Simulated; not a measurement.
A structure of (K,Na)NbO3 alloy cell KNa3Nb4O12 (perovskite start) off equilibrium:

```xyz
20
Lattice="4.0650 4.0603 0.0185 -4.0423 4.0376 -0.0020 0.0206 0.0165 8.0784" Properties=species:S:1:pos:R:3 pbc="T T T"
Na    -0.1815    -0.2077    -0.1483
Na    -0.1740    -0.1988     3.8598
Na    -0.2215     3.8946    -0.1333
K     -0.0359     4.0303     4.0099
Nb     1.9469     1.9664     1.9446
Nb     1.9505     1.9684     6.0140
Nb    -2.0860     1.9492     1.9334
Nb    -2.0786     1.9429     5.9962
O      2.1566     2.1086     0.0502
O      2.1048     2.1328     4.1041
O     -1.9617     2.1128     0.0379
O     -1.9427     2.0706     4.0899
O     -2.0355     4.1114     2.0759
O     -2.0444     4.1081     6.1463
O      2.2141     4.1221     2.0756
O      2.2423     4.1166     6.1476
O      0.0634     2.1911     2.0169
O      0.0719     2.2178     6.1780
O      0.0818     6.0922     2.0959
O      0.0871     6.0390     6.1400
```

Calculation: PBE (plane waves to 420 eV, PAW). No spin–orbit coupling; the runs are not spin-polarised. Its k-point mesh 4×4×3, Fermi–Dirac width 0.01 eV.

Q: What forces act on the atoms (eV/Å, in the order given), and what is the pressure?

A: 
```tsv
atom	Fx	Fy	Fz
Na1	0.074	0.016	0.032
Na2	0.051	0.028	0.044
Na3	0.018	0.057	0.041
K4	0.051	0.045	0.041
Nb5	-0.161	-0.118	-0.178
Nb6	-0.180	-0.093	-0.087
Nb7	-0.166	-0.150	-0.125
Nb8	-0.165	-0.228	-0.141
O9	-0.140	-0.127	0.293
O10	-0.127	-0.135	0.268
O11	-0.122	-0.111	0.302
O12	-0.099	-0.086	0.281
O13	-0.090	0.345	-0.090
O14	-0.090	0.360	-0.127
O15	-0.143	0.306	-0.087
O16	-0.138	0.333	-0.091
O17	0.357	-0.149	-0.072
O18	0.363	-0.155	-0.108
O19	0.338	-0.080	-0.109
O20	0.367	-0.060	-0.088
```

Pressure: -4.27 GPa.
